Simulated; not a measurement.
Output of an unnamed-code run (abridged):

```
WARN dft: RAYON_NUM_THREADS=1 ignored (pool sized by the plan → 1); use --threads N
Pseudopotentials: kind: paw
Pseudopotential: Ag, paw, valence charge 19
Pseudopotential: Au, paw, valence charge 19
Crystal: 4 atoms, lattice volume = 70.018 Å³
Basis set: ecut = 420 eV, 1357 PW (Γ)
Bands: 46, of which v1, the nominal top of the filled ones, is band 38 counted from 1 (37 counted from 0)
Symmetry: 48 space group operations
Space group: Pm-3m (ITA 221), of the structure as read, at distance tolerance 4.1e-5 Å
k-points: 20 of 216
PAW frozen core: Ag, regenerated for the run's functional, and the local potential with it
PAW frozen core: Au, regenerated for the run's functional, and the local potential with it
Initial density: superposition of atomic densities (chi_scale 0.1, normalization cell, long waves kept (reshape's long-wave potential 0.00 eV rms))
Initial wavefunctions: pseudopotential atomic-orbital guess
Eigensolver: davidson
Functional: x = slater, c = lda
SCF iter   1: F=—  HF=-46061.841570 eV  |F-HF|=—  |Δ(HF+E_count)|=         —  Δρ=1.29e-1  dr2=1.75e1  ethr=3.10e-3  ⟨swp⟩=5.4  Hψ=2974  notcnv=0  defer=11
all-band conjugate gradients solve this SCF's bands
preconditioner: auto → Kerker (q_TF=auto, 2.766 Å⁻¹)
SCF iter   2: F=—  HF=-46057.967692 eV  |F-HF|=—  |Δ(HF+E_count)|=    3.87e0  Δρ=4.00e-2  dr2=2.20e0  ethr=3.10e-3  ⟨swp⟩=3.0  Hψ=2037  notcnv=0  defer=36
SCF iter   3: F=—  HF=-46057.464558 eV  |F-HF|=—  |Δ(HF+E_count)|=   5.03e-1  Δρ=1.58e-2  dr2=2.65e-1  ethr=2.90e-3  ⟨swp⟩=2.0  Hψ=1213  notcnv=0  defer=36
SCF iter   4: F=—  HF=-46057.412042 eV  |F-HF|=—  |Δ(HF+E_count)|=   5.25e-2  Δρ=4.46e-3  dr2=1.80e-2  ethr=3.49e-4  ⟨swp⟩=2.9  Hψ=1678  notcnv=0  defer=36
SCF iter   5: F=—  HF=-46057.406273 eV  |F-HF|=—  |Δ(HF+E_count)|=   5.77e-3  Δρ=2.09e-3  dr2=5.33e-3  ethr=2.37e-5  ⟨swp⟩=2.0  Hψ=1518  notcnv=0  defer=36
SCF iter   6: F=—  HF=-46057.405086 eV  |F-HF|=—  |Δ(HF+E_count)|=   1.19e-3  Δρ=7.24e-4  dr2=4.02e-4  ethr=7.01e-6  ⟨swp⟩=2.0  Hψ=1375  notcnv=0  defer=36
SCF iter   7: F=—  HF=-46057.404992 eV  |F-HF|=—  |Δ(HF+E_count)|=   9.39e-5  Δρ=2.09e-4  dr2=4.57e-5  ethr=5.29e-7  ⟨swp⟩=2.0  Hψ=1367  notcnv=0  defer=36
SCF iter   8: F=—  HF=-46057.404962 eV  |F-HF|=—  |Δ(HF+E_count)|=   2.94e-5  Δρ=8.02e-5  dr2=4.71e-6  ethr=6.01e-8  ⟨swp⟩=2.0  Hψ=1303  notcnv=0  defer=36
SCF iter   9: F=—  HF=-46057.404962 eV  |F-HF|=—  |Δ(HF+E_count)|=   7.49e-7  Δρ=1.44e-5  dr2=1.38e-7  ethr=6.19e-9  ⟨swp⟩=2.0  Hψ=1267  notcnv=0  defer=36
SCF iter  10: F=-46057.404962 eV  HF=-46057.404962 eV  |F-HF|=3.76e-9  |Δ(HF+E_count)|=   3.07e-8  Δρ=3.07e-6  dr2=6.47e-9  ethr=1.32e-10  ⟨swp⟩=10.5  Hψ=3829  notcnv=0
SCF 1 converged in 10 iterations: F = -46057.404962 eV  dr2 = 6.47e-9
SCF converged after 10 iterations
Free energy (F): -46057.404962 eV
Harris-Foulkes:  -46057.404962 eV  (|F-HF|=3.76e-9)
Internal energy: -46057.353715 eV  (E = F + TS)
E sigma→0 (E₀):  -46057.379338 eV
Entropy (-TS):   -0.051247 eV (-12.812 meV/atom)
Fermi energy:    18.573509 eV
--- Per-component energies (eV) ---
  E_band       = -935.841613
  E_kinetic    = 2199.157931
  E_local      = -7365.463758  (includes V_loc(G=0)·N_el)
  E_nonlocal   = 354.573843
  E_hartree    = 3283.001171
  E_xc         = -799.246178
  E_vxc        = -983.310365  (∫ρ·V_xc dr)
  E_paw        = -32166.658089  (= ΣΔE_a)
  E_vpaw       = -1706.813849  (= ΣTr[D̂ρ^β])
  E_aug_tail   = 0.005181  (compensation charges beyond the density's cutoff)
  E_ewald      = -11565.016862
  E_core_change = 2.293046  (= ΣΔE_core)
  E_smearing   = -0.051247  (= −TS)
  E_closure    = 0.000000  (closes the sum)
  Σ components = -46057.404962   (vs F -46057.404962, Δ=0.00e0)
--- Forces (eV/Å), atoms counted from 1 ---
  atom   1  Ag    -0.00000000    -0.00000000     0.00000000
   [... zero for the other atoms too ...]
  max |Σ_I F_I| component: 7.34e-29 eV/Å
--- Stress (GPa, compression-positive) ---
       -9.711874       0.000000       0.000000
        0.000000      -9.711874       0.000000
        0.000000      -0.000000      -9.711874
  P = ⅓ Tr σ = -9.7119 GPa (-97.119 kbar)
  The stress holds the Pulay correction. Without it, at fixed plane waves, as pw.x and ABINIT print it: P = -9.7552 GPa
--- Band table (eV; the first three rows and the last of 20) ---
  k-point 0: bands = ["-86.9766", "-86.9665", "-86.9665", "-72.9498", "-38.2675", "-38.2675", "-38.2675", "-38.1822", "-38.1822", "-38.1822", "-38.1348", "-38.1348", "-38.1348", "-36.4856", "-36.4856", "-36.4856", "9.4015", "11.9651", "12.0002", [...]
  k-point 1: bands = ["-86.9760", "-86.9671", "-86.9665", "-72.9498", "-38.2624", "-38.2624", "-38.2586", "-38.1835", "-38.1835", "-38.1824", "-38.1438", "-38.1384", "-38.1384", "-36.4863", "-36.4859", "-36.4859", "9.7069", "12.0908", "12.1593", [...]
  k-point 2: bands = ["-86.9745", "-86.9686", "-86.9665", "-72.9498", "-38.2505", "-38.2505", "-38.2345", "-38.1880", "-38.1880", "-38.1829", "-38.1681", "-38.1455", "-38.1455", "-36.4878", "-36.4864", "-36.4864", "10.5575", "12.2441", "12.6104", [...]
  k-point 19: bands = ["-86.9699", "-86.9699", "-86.9699", "-72.9498", "-38.3120", "-38.2495", "-38.2495", "-38.2495", "-38.1461", "-38.1461", "-38.1363", "-38.1363", "-38.1363", "-36.4855", "-36.4855", "-36.4855", "11.6786", "11.6786", "11.6786", [...]
```

The structure:

```
CELL_PARAMETERS angstrom
      4.12163     0.00000     0.00000
      0.00000     4.12163     0.00000
      0.00000     0.00000     4.12163
ATOMIC_POSITIONS crystal
  Ag 0.50000 0.50000 0.50000
  Au 0.50000 0.00000 0.00000
  Au 0.00000 0.50000 0.00000
  Au 0.00000 0.00000 0.50000
```

Problem. What input produced this log?

Solution. Other spellings and defaults could give the same log, and not every line can be read from it. The input that was run (DFT, LDA (PW92), plane waves, PAW files made with PBE):

Unnamed-code input:
```yaml
crystal:
  lattice:
    - [4.121630, 0.000000, 0.000000]
    - [0.000000, 4.121630, 0.000000]
    - [0.000000, 0.000000, 4.121630]
  atoms:
    - { symbol: Ag, position: [0.500000, 0.500000, 0.500000] }
    - { symbol: Au, position: [0.500000, 0.000000, 0.000000] }
    - { symbol: Au, position: [0.000000, 0.500000, 0.000000] }
    - { symbol: Au, position: [0.000000, 0.000000, 0.500000] }
basis:
  ecutwfc: 420.0 eV
kpoints:
  mp_grid: { grid: [6, 6, 6] }
hamiltonian:
  xc: lda
  pseudopotentials: { paw: { folder: ./paw }, kind: paw }
scf:
  occupations: { method: fermi_dirac, width: 0.1 eV }
output:
  forces: true
  eigenvalues: true
  stress: true
```

The starting cell comes from a database of computed structures (which also holds hypothetical and non-ambient phases and stackings), without a prior relaxation at this level. Spin-orbit coupling is off. With a pressure of about -10 GPa the cell is away from its equilibrium volume at this level. The unnamed code's pressure includes its estimate of the finite-basis (Pulay) stress.

The unnamed code is an electronic-structure program.
